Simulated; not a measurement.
# AlN, response to strain

Base system: AlN in the zinc blende structure (space group F-43m, No. 216; a = 4.3423 Å).

Strains are applied to the cell and any free atomic positions relax.

The values are results of LDA, scalar-relativistic without spin-orbit coupling, not measurements.

Notes on the quantities. energy relative to the base: free energy F.

| change | pressure | band gap | electron mass | energy relative to the base |
|---|---|---|---|---|
| base | 0.00 GPa | 3.25 eV | 0.52 mₑ along k, 0.32 mₑ across (at X) | 0 meV/atom |
| isotropic strain −3.00 % | 22.89 GPa | 3.29 eV | 0.51 mₑ along k, 0.31 mₑ across (at X) | +59 meV/atom |
| isotropic strain −1.50 % | 10.40 GPa | 3.27 eV | 0.52 mₑ along k, 0.32 mₑ across (at X) | +14 meV/atom |
| isotropic strain −1.00 % | 6.72 GPa | 3.26 eV | 0.52 mₑ along k, 0.32 mₑ across (at X) | +6.2 meV/atom |
| isotropic strain −0.50 % | 3.26 GPa | 3.26 eV | 0.52 mₑ along k, 0.32 mₑ across (at X) | +1.5 meV/atom |
| isotropic strain +1.00 % | -5.92 GPa | 3.24 eV | 0.53 mₑ along k, 0.32 mₑ across (at X) | +5.8 meV/atom |
| isotropic strain +2.00 % | -11.12 GPa | 3.22 eV | 0.53 mₑ along k, 0.33 mₑ across (at X) | +23 meV/atom |
| isotropic strain +2.50 % | -13.48 GPa | 3.21 eV | 0.54 mₑ along k, 0.33 mₑ across (at X) | +35 meV/atom |
| isotropic strain +3.00 % | -15.68 GPa | 3.20 eV | 0.54 mₑ along k, 0.33 mₑ across (at X) | +50 meV/atom |

Masses are band curvatures over ±0.01 Å⁻¹ around the edge. Along k means along the line from Γ to the band edge. Whether these cells are dynamically stable was not tested. This is not the structure that AlN has at room temperature and ambient pressure.
